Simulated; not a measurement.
Cell and atoms of amorphous Ge₁₈O₃₆: The frame is taken from the quench, at a set temperature of 300 K (mean kinetic temperature of the stretch 313 K), run with the CHGNet potential and a short-range wall. O atoms were pushed apart under 1.9 Å during the dynamics, to hinder bonds among them. The volume is set by the preparation, not predicted. It is a model cell: composition and starting density were chosen by hand, and all elements were melted together. The stretch lasted under a few ps.

```xyz
54
Lattice="9.4489 0.0000 0.0000 0.0000 9.4489 0.0000 0.0000 0.0000 9.4489" Properties=species:S:1:pos:R:3 pbc="T T T"
Ge     0.2574     0.2174     8.1405
Ge     8.4021     0.1032     5.3325
Ge     2.8784     5.3417     8.5841
Ge     7.8643     1.1563     0.7596
Ge     4.2714     3.1808     4.1333
Ge     5.3953     4.3025     7.0246
Ge     2.3703     6.3852     3.4443
Ge     4.3511     7.6248     0.4672
Ge     4.7368     1.0529     1.9320
Ge     7.9789     3.2282     5.8537
Ge     0.7479     5.4205     6.1655
Ge     5.2065     6.1168     3.2121
Ge     2.4649     3.4973     1.8281
Ge     9.0711     6.7057     9.2841
Ge     0.2771     3.3859     0.0803
Ge     0.0282     8.2625     2.3833
Ge     6.7310     8.4085     7.9378
Ge     7.2311     6.1611     5.4592
O      8.7565     6.6277     6.1689
O      2.6416     5.3132     1.9970
O      0.7189     3.1920     1.7964
O      9.1608     0.2829     1.3587
O      2.5989     3.1291     3.6548
O      6.2987     0.5854     1.2755
O      2.2788     5.6091     6.9900
O      3.8448     8.9505     1.5278
O      7.3874     7.1950     8.9102
O      6.7276     3.1947     7.1956
O      1.6591     7.9711     3.0614
O      5.9387     5.9055     6.6195
O      6.6409     6.7965     3.9041
O      7.3836     4.4142     4.7987
O      2.1292     3.9187     9.3375
O      9.2324     5.0424     8.7264
O      7.9951     2.8645     0.4000
O      7.9821     1.7320     4.9603
O      2.9405     6.9619     9.2945
O      8.4071     8.8011     3.7388
O      3.8447     2.3333     1.2294
O      5.1892     4.3155     3.0494
O      0.3965     0.1256     6.4026
O      4.3585     3.6907     5.8238
O      5.0254     1.5656     3.6723
O      5.0795     8.4516     8.2973
O      1.1445     5.4906     4.4606
O      4.5663     4.6319     8.5181
O      0.2076     3.7528     6.3366
O      0.8048     1.8096     8.6299
O      3.8471     6.6609     4.2277
O      0.7068     7.9495     8.5945
O      7.0428     8.6481     6.1835
O      9.2893     6.7086     1.5611
O      7.8585     0.2937     8.5325
O      5.3841     6.5829     1.4762
```

The numbers are results of PBE, scalar-relativistic without spin-orbit coupling (plane waves to 420 eV, PAW), not measurements. Sampling: the zone centre alone; Fermi-Dirac width 0.02 eV; no spin polarisation.

### Question
What static pressure (without the ions' kinetic part) does the frame have on this sampling and cutoff?

### Answer
1.96 GPa

### Question
What forces act on the atoms?

### Answer

```tsv
atom	Fx	Fy	Fz
Ge1	0.15	-0.47	0.21
Ge2	0.08	-1.23	0.27
Ge3	1.71	-1.10	0.38
Ge4	-2.85	1.84	-0.57
Ge5	1.17	-0.47	-0.57
Ge6	0.43	-0.06	0.78
Ge7	-3.60	-1.90	-0.68
Ge8	2.91	2.12	0.53
Ge9	-0.60	-0.54	1.62
Ge10	0.66	-0.10	1.47
Ge11	-0.82	-0.13	-1.13
Ge12	0.22	-1.55	-1.53
Ge13	0.99	-0.31	1.38
Ge14	-1.17	-0.07	-0.84
Ge15	-0.29	0.12	-0.16
Ge16	0.31	0.66	1.78
Ge17	0.25	0.83	-1.64
Ge18	-0.46	-1.33	-1.59
O19	1.43	-0.33	0.62
O20	0.16	0.84	0.49
O21	-0.10	-0.33	-0.19
O22	2.64	-2.03	1.15
O23	0.00	-0.09	-0.47
O24	0.59	-0.02	-0.18
O25	-0.48	0.55	-0.63
O26	0.33	0.85	0.27
O27	1.22	-1.98	1.10
O28	1.47	-0.87	-0.06
O29	-0.47	0.67	-0.21
O30	0.36	1.77	-0.09
O31	0.75	0.50	0.76
O32	-0.23	1.96	-0.67
O33	-0.05	0.03	-0.11
O34	0.34	-0.14	0.15
O35	-0.17	-0.44	-0.06
O36	-0.19	0.38	-0.11
O37	-1.54	-1.27	-0.89
O38	0.63	-0.37	-0.12
O39	-1.51	1.57	-0.72
O40	-0.24	0.63	0.64
O41	-0.24	-0.03	-1.01
O42	-1.44	-1.06	-1.39
O43	-0.30	-0.05	-0.32
O44	-1.78	-0.44	1.67
O45	0.89	1.00	-0.91
O46	-1.18	0.57	0.40
O47	-0.94	-1.01	0.35
O48	0.08	-0.49	-0.10
O49	1.56	0.56	0.56
O50	-0.20	1.17	-0.21
O51	0.00	-0.15	0.02
O52	-0.58	0.33	0.78
O53	0.36	1.13	-0.20
O54	-0.24	0.27	0.00
```
(forces in eV/Å)
